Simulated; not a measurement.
The (331) surface of bcc Mo in its 1x1 cell, outermost plane spacing 0.36 Å in the ideal cut

Computed with PBE (plane waves to 420 eV, PAW).

Slab: 29 atoms, 10.2 Å thick at the start (thin: gaps and levels are the slab's own); k 9x4x1, smearing 0.1 eV, dipole-corrected; all atoms relaxed; held to the part of the start's symmetry that mesh and held atoms allow; no spin, no spin-orbit, no U.

```yaml
surface energy (mean of both faces): 3.01 J/m²
surface_energy_before_relaxation: 3.21 J/m²
work_function_of_the_top_face: 4.19 eV
energy_released_by_relaxation: 1.08 eV
cost: roughly 40 core-minutes
```
